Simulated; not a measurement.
The parent structure is SnS2 in the CdI2 type structure (space group P-3m1, No. 164; layered, stacked along the Cartesian z axis).

```
SnS2
1.0
    3.66939     0.00000     0.00000
   -1.83470     3.17779     0.00000
    0.00000     0.00000     5.80621
Sn S
1 2
Direct
  0.00000   0.00000   0.00000
  0.33333   0.66667   0.25460
  0.66667   0.33333   0.74540
```

Method: PBE-D3(BJ), spin-orbit coupling left out.

Base values:

The shortest interatomic distance comes out as 4.882 bohr and the band gap comes out as 1.27 eV.

Modification: the layers are restacked (two layers a cell, second shifted by a/√3 one way, start P-3m1; a/√3 is a third of the long diagonal of a hexagonal layer's cell, and shifts in brackets are in units of the in-plane vectors) and relaxed.

Starting cell:

```
CELL_PARAMETERS angstrom
     -1.83470    -3.17779     0.00000
     -1.83470     3.17779     0.00000
      0.00000     0.00000   -11.61242
ATOMIC_POSITIONS crystal
  S  0.66667 0.33333 0.00000
  Sn 0.00000 0.00000 0.87270
  S  0.33333 0.66667 0.74540
  S  0.00000 0.00000 0.50000
  Sn 0.33333 0.66667 0.37270
  S  0.66667 0.33333 0.24540
```

### Question
Predict the new energy relative to the base.

### Answer
The energy increases by 18 meV/atom.

### Question
Predict the new shortest interatomic distance.

### Answer
The shortest interatomic distance falls by 0.004 bohr, from 4.882 bohr to 4.878 bohr.

### Question
How does this affect the gap character?

### Answer
The gap character (in this cell's own zone, which can be folded) comes out as indirect, K–Γ (53 % along) → L.

### Question
Estimate the effect on the band gap.

### Answer
The band gap decreases by 0.10 eV (1.27 eV → 1.17 eV).

Whether these cells are dynamically stable was not tested.
